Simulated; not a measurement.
Starting structure for NH3 on monolayer 1H MoS2, one in a 3x3 cell, started at the site 'bridge S-S (span 3.2 Å)'.

Host crystal: monolayer 1H MoS2, with a band gap (PBE, scalar-relativistic without spin-orbit coupling).

```xyz
31
Lattice="9.5540 0.0000 0.0000 -4.7770 8.2740 0.0000 0.0000 0.0000 22.5000" Properties=species:S:1:pos:R:3 pbc="T T T"
Mo     0.0000     1.8387    11.2500
Mo    -1.5923     4.5967    11.2500
Mo    -3.1847     7.3546    11.2500
Mo     3.1847     1.8387    11.2500
Mo     1.5923     4.5967    11.2500
Mo     0.0000     7.3546    11.2500
Mo     6.3693     1.8387    11.2500
Mo     4.7770     4.5967    11.2500
Mo     3.1847     7.3546    11.2500
S      1.5923     0.9193    12.8127
S      0.0000     3.6773    12.8127
S     -1.5923     6.4353    12.8127
S      4.7770     0.9193    12.8127
S      3.1847     3.6773    12.8127
S      1.5923     6.4353    12.8127
S      7.9616     0.9193    12.8127
S      6.3693     3.6773    12.8127
S      4.7770     6.4353    12.8127
S      1.5923     0.9193     9.6873
S      0.0000     3.6773     9.6873
S     -1.5923     6.4353     9.6873
S      4.7770     0.9193     9.6873
S      3.1847     3.6773     9.6873
S      1.5923     6.4353     9.6873
S      7.9616     0.9193     9.6873
S      6.3693     3.6773     9.6873
S      4.7770     6.4353     9.6873
N     -0.7962     2.2983    14.3127
H      0.1438     2.2983    14.6927
H     -1.2662     3.1124    14.6927
H     -1.2662     1.4843    14.6927
```

These are PBE (plane waves to 420 eV, PAW) values and carry that method's errors.

Slab: 31 atoms; k 2x2x1, smearing 0.01 eV, dipole-corrected; 1 atoms held, the rest relaxed; no symmetry held; no spin, no spin-orbit, no U, no dispersion correction. Held atoms (counted from 1): 5.

### Question
Which atoms move most when this structure relaxes, how far, and what energy is gained?

### Answer
the energy falls by 2.50 eV. At the end no host atom lies within bonding distance. In PBE it is, or lies within 0.03 eV of, the lowest of the starts that converged. Moves over a fifth of the largest (Å, atoms counted from 1):

```csv
atom,Δx,Δy,Δz
H31,-0.26,0.47,2.23
H30,0.07,0.42,1.94
N28,-0.48,0.32,1.87
H29,-0.48,0.06,1.19
```

Path of the relaxation:

```
step  E − E_final (eV)  largest force component (eV/Å)
----  ----------------  ------------------------------
1                2.500                           4.298
4                0.468                           0.388
6                0.175                           0.233
9                0.022                           0.045
12               0.002                           0.185
15               0.001                           0.017
17               0.000                           0.124
20               0.000                           0.005
```
